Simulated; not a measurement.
Take Re in the hcp (Mg type) structure (space group P6_3/mmc, No. 194; a = 2.776 Å, c = 4.481 Å; relaxed with 0.1 eV smearing) as the base. Axes: x lies along a and z along c of the hexagonal cell.

Method: PBE (PAW; 420 eV plane waves; no SOC).

One thing is altered: the cell is stretched by 1.00 % along x with no lateral relaxation, atoms relaxed at fixed cell.

Question: Predict the stress tensor and what it implies for the stiffness.

Answer: Stress of the strained cell less that of the base (GPa, compression positive):
```
   -5.7     0.0     0.0
    0.0    -2.6     0.0
    0.0     0.0    -2.2
```

Then −Δσ_ii/ε with ε = 0.0100 gives relaxed-ion elastic constants: C11 ≈ 567 GPa, C12 ≈ 264 GPa and C13 ≈ 219 GPa.

Whether these cells are dynamically stable was not tested. All final runs are without spin polarisation.
